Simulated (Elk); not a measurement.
# Several settings converged on Ag (bcc, Im-3m, not silver's stable fcc phase; 1 atom in the cell)

```yaml
crystal:
  lattice:
    - [-1.66393, 1.66393, 1.66393]
    - [1.66393, -1.66393, 1.66393]
    - [1.66393, 1.66393, -1.66393]
  atoms:
    - { symbol: Ag, position: [0.00000, 0.00000, 0.00000] }
```

Base method: Elk 10.2.4 with LDA (PW92), all-electron FP-LAPW, Elk's shipped species files, default APW+lo basis.

Base settings: swidth = 0.00367493 Ha; ngridk = 12 12 12; rmtscf = 0.99; maxscl = 100.

**The setting gmaxvr**

The mesh stays at the base's, so the ladder's end is converged at best in this setting alone.

Only quantities that move along the ladder and can be compared are tabulated.

```csv
gmaxvr,free energy less the last step's (meV/atom)
8 1/bohr,1590575.32
12 1/bohr,-54.67
14 1/bohr,-32.31
16 1/bohr,-20.87
20 1/bohr,-5.05
24 1/bohr,0.00
```

The run at 8 1/bohr ended in an unphysical solution: its offset is no ordinary cutoff error and says nothing about how fast the energy converges.

Coarsest gmaxvr that holds the free energy within 2 meV/atom: not settled: the last two steps still differ by 5.0 meV/atom, over half the tolerance, so the ladder does not show it.

**The setting lmaxapw**

The mesh stays at the base's, so the ladder's end is converged at best in this setting alone.

Only quantities that move along the ladder and can be compared are tabulated.

```csv
lmaxapw,free energy less the last step's (meV/atom)
6,-64.25
7,-18.37
9,-0.43
10,-0.03
12,0.00
14,0.00
```

Coarsest lmaxapw in the table that holds the free energy within 2 meV/atom of the last step, with all finer ones: 9; the row before, 7, is off by 18 meV/atom. The base's own value, 8, is not in the table.

On the base run: the starting cell comes from a database of computed structures (which also holds hypothetical and non-ambient phases and stackings), without a prior relaxation at this level. Its lattice was rescaled by up to half a per cent. Values depend on the basis (sphere radii, cutoffs, local orbitals), which need not be converged.

Left out of this page: 1 run of the series failed or unconverged.
